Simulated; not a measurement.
Partial pair distribution functions of a relaxed model of amorphous Zn32O20N8, broadened by 0.06 Å; density 5.34 g/cm³. These are PBE, scalar-relativistic without spin-orbit coupling (plane waves to 420 eV, PAW) values and carry that method's errors.

A CHGNet melt-quench gave the starting glass, which DFT then relaxed. O and N atoms were pushed apart under 1.9 Å during the dynamics, to hinder bonds among them. The hot cell started wider than the set density and was brought back towards it in steps. It is the lowest in DFT energy of 8 quenches. It is a model cell: composition and starting density were chosen by hand, and all elements were melted together. No dispersion term was used. A short ab initio anneal came between quench and relaxation. Its density started from a set value of 5.34 and ended at 5.34 g/cm³. Cooling (nominally 400 K/ps over its main leg) ran many orders faster than in experiment, which tends to leave more defects and strain. One small periodic cell is one sample of the glass; other quenches scatter about these values. The volume was held where the preparation left it and the shape relaxed, at a PBE pressure of 1.8 GPa. Stress components on the final sampling reach 2.0 GPa. On a 2×2×2 Γ-centred mesh force components of up to 0.55 eV/Å stay, since the relaxation ran on the zone centre alone.

```
r (Å)  g Zn-O  g Zn-N  g Zn-Zn  g O-O
-----  ------  ------  -------  -----
1.65     0.00    0.00     0.00   0.00
1.75     0.07    0.20     0.00   0.00
1.85     1.86    3.83     0.00   0.00
1.95     7.54    8.21     0.00   0.00
2.05     7.24    4.73     0.00   0.00
2.15     2.13    2.27     0.00   0.00
2.25     0.40    0.66     0.00   0.00
2.35     0.09    0.30     0.00   0.00
2.45     0.00    0.03     0.01   0.00
2.55     0.00    0.00     0.23   0.00
2.65     0.00    0.00     0.71   0.04
2.75     0.00    0.03     1.58   0.78
2.85     0.06    0.35     2.05   1.75
2.95     0.32    0.57     1.94   1.62
3.05     0.30    0.40     2.32   2.36
3.15     0.31    0.19     2.38   2.05
3.25     0.61    0.81     2.19   3.46
3.35     0.65    0.61     2.15   3.38
3.45     0.70    0.74     1.75   2.34
3.55     0.97    1.02     1.13   1.92
3.65     1.25    1.14     0.96   1.42
3.75     1.40    1.34     0.89   0.40
3.85     1.39    1.52     0.54   0.18
3.95     1.47    0.69     0.51   0.30
4.05     1.36    1.05     0.55   0.66
4.15     1.19    1.77     0.78   0.71
4.25     1.07    1.31     0.70   0.77
4.35     1.35    1.10     0.56   0.43
```

Within 2.42 Å each Zn has 2.50 O neighbours on average.
